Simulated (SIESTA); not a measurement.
A self-consistent single point of YZnCuP₂ (P3m1, 5 atoms in the cell) with SIESTA.

Method: SIESTA with LDA PW92, numerical atomic orbitals TZDP, PseudoDojo LDA standard norm-conserving potentials (rewritten from UPF to PSML).

```
CELL_PARAMETERS angstrom
      3.97527     0.00000     0.00000
     -1.98763     3.44268     0.00000
      0.00000     0.00000     6.56420
ATOMIC_POSITIONS crystal
  Y  0.33333 0.66667 0.99216
  Zn 0.00000 0.00000 0.37651
  Cu 0.66667 0.33333 0.63951
  P  0.66667 0.33333 0.25670
  P  0.00000 0.00000 0.74274
```

Reference input (self-consistent single point, DFT, LDA PW92, numerical atomic orbitals DZP, PseudoDojo LDA standard norm-conserving potentials (rewritten from UPF to PSML)): XC.functional = LDA; XC.authors = PW92; potentials = PseudoDojo LDA standard; PAO.BasisSize = DZP; PAO.EnergyShift = 0.01 Ry; MeshCutoff = 400 Ry; kgrid.MonkhorstPack = 3 3 2; OccupationFunction = MP; OccupationMPOrder = 0; ElectronicTemperature = 100 meV; MaxSCFIterations = 150; SCF.Mixer.Method = Pulay. This run's input differs from it in these lines:

```diff
@@ -29,3 +29,3 @@
 XC.authors                   PW92
-PAO.BasisSize                DZP
+PAO.BasisSize                TZDP
 PAO.EnergyShift              0.01 Ry
```

Output (repeated stretches shortened):

```
reinit: Reading from file input.fdf

reinit: System Name: YZnCuP2
reinit: System Label: yzncup2

POLgen: Polarization orbital for state 3p
Split-norm parameter is too small, (degenerate 2nd zeta):   0.150000
stopping program
stopping program

Stopping Program from Node:    0
Stopping Program from Node:    0
```

The program stopped before any SCF iteration, while it built the basis of P: TZDP asks for a second polarization orbital, and at a split norm of 0.15 its second zeta came out degenerate. With DZP, which has only one polarization shell, the same input runs and converges.

The starting cell comes from a database of computed structures (which also holds hypothetical and non-ambient phases and stackings), without a prior relaxation at this level. Its lattice was rescaled by up to half a per cent. One atom was moved a little off its site on purpose.
